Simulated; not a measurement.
**Pulling apart hcp Ti on a (11-20) plane**

A periodic column of 18 atoms of hcp Ti on a (11-20) plane, 13.2 Å high with a cross-section of 23.68 Å², is opened rigidly by δ between two planes (Ti and Ti) that lie 1.47 Å apart in the crystal; no atom relaxes. E is the energy per area over the closed crystal. It reaches 3.94 J/m² at δ = 3.5 Å and 4.137 J/m² at 7 Å, which is taken as W, the work of separation into unrelaxed faces. Rose's binding relation, made for metals, has E = W·[1 - (1 + t)·exp(-t)] with t = δ/λ, so each row gives a t, and t should be a line through zero in δ. At large t a small error in W moves t much: 1 % in W is about 0.05 at t = 3. All values below come from PBE (plane waves to 420 eV, PAW). All rows share a 9×8×4 k mesh and Fermi-Dirac smearing of 0.1 eV (energies taken to zero smearing), without spin polarisation or spin-orbit coupling.

| δ (Å) | t | E (J/m²) |
|---|---|---|
| 0.30 | 0.39 | 0.245 |
| 0.45 | 0.58 | 0.481 |
| 0.60 | 0.78 | 0.754 |
| 0.80 | 1.03 | 1.145 |
| 1.00 | 1.30 | 1.541 |
| 1.70 | ? | ? |

Q: Using a straight line, estimate the missing t at δ = 1.70 from the other rows, showing the fit.

A: With u = δ - 0.63, the rows have u = -0.33000, -0.18000, -0.03000, 0.17000, 0.37000. Means: u 0, t 0.816. About the means, the sum of products is 0.39960 and the sum of squares of u is 0.30800; the slope is their ratio. Least squares gives t = 0.816 + 1.297·u. Residuals (row less fit): 0.002, -0.003, 0.003, -0.006, 0.004; standard error 0.005 (degrees of freedom: 3). The slope gives λ = 0.77 Å, and the line's value at δ = 0 is 0.00, where the relation has zero. The relation's largest opening stress is W/(e·λ) = 4.137/(2.718 × 0.77) × 10 = 20 GPa; the steepest step between computed openings has 20 GPa. At the withheld row, u = 1.07000, so t = 0.816 + 1.297 × 1.07000 = 2.204. The calculation gives 2.25, 0.046 above the prediction (2.5 % of the range of t in the table). The row lies outside the fitted rows, so this is an extrapolation.

 Openings of 0.15, 1.3, 2.2 and 2.8 Å were run too and aren't shown. Only series are tabulated where E rises all the way to W of 0.6 J/m² or more and the shown t lie near a line through zero, so the table doesn't show how often the relation holds.

In energy, the predicted t means E = 4.137 × [1 - (1 + 2.20)·exp(-2.20)] = 2.67 J/m², against 2.72 J/m² from the run.

Each row is one calculation, so residuals can be the form's limits or numerical noise.
